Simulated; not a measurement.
Here is the system:

```
CELL_PARAMETERS angstrom
      3.81086     0.00000     0.00000
      0.00000     3.81086     0.00000
      0.00000     0.00000     5.42129
ATOMIC_POSITIONS crystal
  Y  0.50000 0.00000 0.72085
  Y  0.00000 0.50000 0.27915
  O  0.00000 0.00000 0.50000
  O  0.50000 0.50000 0.50000
  F  0.50000 0.50000 0.00000
  F  0.00000 0.00000 0.00000
```

No spin polarisation.

Hole doping at 5.0×10^21 cm⁻³ (0.394 per cell), with a uniform compensating background at fixed cell and a 300 K Fermi–Dirac width.

Computed with PBEsol (PAW; 420 eV plane waves; no spin-orbit coupling). k-mesh 12×12×9 (Γ-centred); smearing 0.0259 eV (Fermi–Dirac).

Estimate the gap character.

Indirect, A–Z (53 % along) → M.

What is the computed Fermi level relative to the doped band's edge (positive inside the band; to 0.05 eV)?

+0.10 eV.

What gap between the host's bands does the calculation give?

5.41 eV.

Charged cell with a jellium background: band edges are those of the host's band count, energies are not comparable with the neutral cell, and many-body gap narrowing is missing. No phonon test of stability was made. The cell was made from YOF (space group P4/nmm, No. 129; a cell from a computed database, its experimental status unchecked) by this change: holes 5.0×10^21 cm⁻³.
